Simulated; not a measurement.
The parent structure is Ta in the bcc (W type) structure (space group Im-3m, No. 229; a = 3.320 Å; relaxed with 0.1 eV smearing). Axes: x, y, z lie along the cube axes.

Level of theory: Kohn–Sham DFT with the PBE functional, run with PAW and 420 eV plane waves, no spin-orbit coupling.

Base values:

- Shortest interatomic distance = 2.876 Å

The change: uniaxial strain ε_yy = +1.26 %, all other strain components held at zero; the atoms relax in the strained cell.

Predict the new energy relative to the base, stress and shortest interatomic distance.

The energy goes up by 2.3 meV/atom; the stress (xx, yy, zz, yz, xz, xy; compression positive) is (-1.9, -3.2, -1.9, 0.0, 0.0, 0.0) GPa; the shortest interatomic distance goes up by 0.012 Å, from 2.876 Å to 2.888 Å.

Stability against distortions was not tested. The final runs are not spin-polarised.
